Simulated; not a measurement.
Short convergence ladders for a (100) slab of AlB2 (cut from a parent of space group no. 191; 9 atoms in the cell)

```
CELL_PARAMETERS angstrom
      3.00097     0.00000     0.00000
      0.00000     3.25022     0.00000
      0.00000     0.00000    20.93038
ATOMIC_POSITIONS crystal
  Al 0.25000 0.00000 0.37583
  B  0.75000 0.50000 0.33444
  B  0.75000 0.50000 0.41722
  Al 0.75000 0.00000 0.50000
  B  0.25000 0.50000 0.45861
  B  0.25000 0.50000 0.54139
  Al 0.25000 0.00000 0.62417
  B  0.75000 0.50000 0.58278
  B  0.75000 0.50000 0.66556
```

Base method: PBEsol, default PAW files made with PBE (plane waves).

Base settings: basis.ecutwfc = 30.9 Ry; kpoints.mp_grid.grid = 10 9 1; hamiltonian.xc = pbesol; hamiltonian.pseudopotentials = {kind: paw} (the program's default PAW files); scf.occupations.method = gaussian; scf.occupations.width = 0.0073 Ry.

The count of work is k-points × plane waves × bands × iterations; it is no time. Core times come from one kind of shared machine, to one figure; runs under 30 s give none.

**The plane-wave cutoff**

The mesh stays at the base's, so the ladder's end is converged at best in this setting alone.

Only quantities that move along the ladder and can be compared are tabulated.

| basis.ecutwfc | free energy less the last step's (meV/atom) | largest difference of a force vector from the last step's (eV/Å) | count of work / last |
|---|---|---|---|
| 15.4 Ry | 335.13 | 0.326 | 0.13 |
| 18.4 Ry | 145.82 | 0.052 | 0.16 |
| 21.7 Ry | 50.06 | 0.018 | 0.21 |
| 26.1 Ry | 9.03 | 0.005 | 0.27 |
| 30.9 Ry | 1.22 | 0.001 | 0.35 |
| 37.1 Ry | 0.26 | 0.000 | 0.47 |
| 46.3 Ry | 0.15 | 0.000 | 0.65 |
| 61.7 Ry | 0.00 | 0.000 | 1.0 |

Coarsest basis.ecutwfc that holds the forces within 0.005 eV/Å of the last step, with all finer ones: 30.9 Ry, at 0.35 of the last step's count of work; the step before is off by just over 0.005 eV/Å.

Coarsest basis.ecutwfc that holds the free energy within 1 meV/atom of the last step, with all finer ones: 37.1 Ry; the step before is off by 1.2 meV/atom.

**The depth of the relaxed slab**

On the (100) slab of AlB2 (cut from a parent of space group no. 191; 3 atoms in the cell), and deeper slabs.

In this ladder: relax = atoms; relax.f_tol = 0.02 eV/Å. The cell is fixed, and the slabs' symmetry lets atoms move only along the surface normal, so reconstructions that break it aren't tried.

Surface energy = (E_slab − N e_bulk)/2A, with e_bulk from the bulk crystal on its finest mesh (715 k-points); errors per atom of slab and bulk, whose meshes differ, grow with N.

The mesh stays at the base's, so the ladder's end is converged at best in this setting alone.

Only quantities that move along the ladder and can be compared are tabulated.

```tsv
atoms	surface energy (J/m²)	relaxation steps	core time / last (rough)
3	4.096	5	–
6	3.875	7	0.2
12	3.566	9	0.7
15	3.472	8	1
```

Smallest size that holds the surface energy within 0.05 J/m²: not settled: the last two steps still differ by 0.094 J/m², over half the tolerance, so the ladder does not show it.

On the base run: the starting cell has typed, rounded lattice constants, without a prior relaxation at this level. The slab is cut from that crystal, and its faces are unrelaxed. Its lattice was rescaled by up to half a per cent. Spin polarisation is off, though cut faces can carry moments; the slab shows no gap. In the base run, forces exceed 1 eV/Å.

Keys are those of the program.
